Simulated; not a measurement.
## Effect of biaxial strain −3.00 %, plane normal [001], relaxed out of plane on BaTiO3

The reference is BaTiO₃ in the cubic perovskite structure (space group Pm-3m, No. 221; a = 3.935 Å). Axes: x, y, z lie along the cube axes.

It is then changed as follows: biaxial strain −3.00 %, plane normal [001], relaxed out of plane (Cartesian); in-plane vectors clamped, the third vector and the atoms free.

Computed with DFT with LDA, PAW potentials and a 420 eV plane-wave cutoff, no spin-orbit coupling. Γ-centred 8×8×8 mesh, Fermi–Dirac width 0.05 eV.

The volume per atom drops by 0.466 Å³ (12.18 Å³ → 11.72 Å³) and the space group changes from Pm-3m (No. 221) to P4/mmm (No. 123). The shortest interatomic distance decreases by 0.059 Å to 1.908 Å and the energy increases by 29 meV/atom. The pressure (mean of the normal stresses, compression positive) grows by 91.5 kbar, from -0.1 kbar to 91.4 kbar and the band gap drops by 0.06 eV (1.83 eV → 1.77 eV). The gap character amounts to indirect, A → Γ and the smallest direct gap shrinks by 0.04 eV, from 1.87 eV to 1.83 eV. The out-of-plane strain is +2.22 % and the ratio −ε⊥/ε∥ amounts to 0.74. The mean in-plane stress (compression positive) amounts to +13.7 GPa.

Cost of the whole job for the changed cell (relaxation, final SCF and bands): around 50 core-seconds (rough).

Whether these cells are dynamically stable was not tested. The final runs are not spin-polarised. Many cubic perovskites are stable only at high temperature; tilts and polar distortions were not tested. This is not the structure that BaTiO3 has at room temperature and ambient pressure. Labels are those of the standard path for the cell's own space group.
